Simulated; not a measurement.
ceria (1 1 1) on silicon (1 1 1) (film strained to the substrate, faces as cut)

A periodic stack without vacuum, ceria (1 1 1) on silicon (1 1 1) (film strained to the substrate, faces as cut): substrate slab Si10, film Ce4O8, surface cells [[0, -1], [1, -1]] and [[0, -1], [1, -1]], film strained by +0.1 and +0.1 %, faces Si/Si and O/O as cut (like faces can put a slab off its formula).

The start was prepared with a machine-learned potential, and the result is one local minimum, with the in-plane cell held and forces under 0.04 eV/Å; the film can end far from its bulk form.

Calculation: PBE (plane waves to 420 eV, PAW). No spin–orbit coupling; the runs are not spin-polarised; PBE gaps are too small against experiment; cerium has no Hubbard term. Its k-point mesh 7×7×1, Fermi–Dirac width 0.05 eV.

- interface area = 13.0 Å²
- period = 28.73 Å
- gaps between the outermost planes at the two interfaces = 1.69 and 1.69 Å
- Ce–Si contacts across the interfaces within 1.22 times the sum of covalent radii = 6, mean 3.73 Å
- O–Si contacts across the interfaces within 1.22 times the sum of covalent radii = 2, mean 1.69 Å

```xyz
22
Lattice="3.8677 0.0006 0.0550 1.9342 3.3489 -0.1210 -0.4099 -0.9523 28.8016" Properties=species:S:1:pos:R:3 pbc="T T T"
Si     2.8299     2.6987     1.8258
Si     4.7750     1.5471     1.1090
Si     2.7824     0.6055     5.0606
Si     2.7937     2.8029     4.1881
Si     4.6726     1.8644     8.1787
Si     2.7496     0.7126     7.4234
Si     2.6935     3.1189    11.2385
Si     4.6379     1.9676    10.5418
Si     2.6492     1.0331    14.4944
Si     2.6604     3.2292    13.6011
Ce     2.6066    -1.0650    17.5723
Ce     0.6281     0.1883    20.6254
Ce     2.5178     1.4419    23.7258
Ce     2.4738    -0.6529    26.9545
O      2.6252     1.1082    16.1781
O      0.6650     0.0754    18.0563
O      2.5749    -0.9675    19.7898
O      2.5514     1.3384    21.3636
O      0.5946     0.2919    22.9874
O      2.5050    -0.7503    24.7370
O      2.4813     1.5545    26.2937
O      0.5206     0.5199    28.1718
```
